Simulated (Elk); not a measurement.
# Converging the basis cutoff: Ru (P-3m1, 2 atoms in the cell)

```
Ru
1.0
    1.35093    -2.33989     0.00000
    1.35093     2.33989     0.00000
    0.00000     0.00000     4.26716
Ru
2
Direct
  0.33333   0.66667   0.26172
  0.66667   0.33333   0.75000
```

Level of theory: Elk with PBE, all-electron FP-LAPW, Elk's shipped species files, APW+lo basis with extra local orbitals.

Base settings: xctype = 20; rgkmax = 7.5; stype = 3; swidth = 0.00367493 Ha; ngridk = 5 5 3; gmaxvr = 14 1/bohr; nxlo = 2; lorbcnd = true; rmtscf = 0.89; lmaxi = 2.

The second cell is the first with its lattice scaled by 0.98.

The mesh stays at the base's, so the ladder's end is converged at best in this setting alone.

Only quantities that move along the ladder and can be compared are tabulated.

The starting cell has typed, rounded lattice constants, without a prior relaxation at this level. Its lattice was rescaled by up to half a per cent. One atom was moved a little off its site on purpose. Spin polarisation is off. Values depend on the basis (sphere radii, cutoffs, local orbitals), which need not be converged. Without a gap this mesh is coarse (it stands for a supercell whose shortest vector is 13 Å).

Steps (rgkmax): 4.44; 4.74; 5.03; 5.3; 5.56; 5.81; 6.27; 6.71; 7.12; 7.5; 7.87; 8.22; 8.71; 9.19; 9.92; 10.61; 11.62.

Task: What is the coarsest rgkmax that holds the free energy within 2 meV/atom of the last step, with all finer ones?

Result: 9.92; the step before is off by 7.4 meV/atom.

Task: What is the coarsest rgkmax that holds the energy of the compressed cell less the first within 1 meV/atom of the last step, with all finer ones?

Result: 9.92; the step before is off by 1.7 meV/atom.

| rgkmax | free energy less the last step's (meV/atom) | energy of the compressed cell less the first (meV/atom) |
|---|---|---|
| 4.44 | 7598.09 | -77.45 |
| 4.74 | 5814.76 | -83.14 |
| 5.03 | 4436.71 | -29.36 |
| 5.3 | 3449.03 | -180.05 |
| 5.56 | 2648.36 | -61.69 |
| 5.81 | 1956.62 | -28.69 |
| 6.27 | 1123.51 | -8.77 |
| 6.71 | 566.88 | 63.77 |
| 7.12 | 277.34 | 92.09 |
| 7.5 | 151.77 | 81.23 |
| 7.87 | 79.83 | 86.25 |
| 8.22 | 44.58 | 89.74 |
| 8.71 | 18.27 | 91.98 |
| 9.19 | 7.44 | 92.77 |
| 9.92 | 1.54 | 93.97 |
| 10.61 | 0.16 | 94.35 |
| 11.62 | 0.00 | 94.52 |

The energy difference between the two cells stays within 1 meV/atom of the last step's from 9.92 on, the total only from 10.61 on: much of the error is common to both cells and cancels.
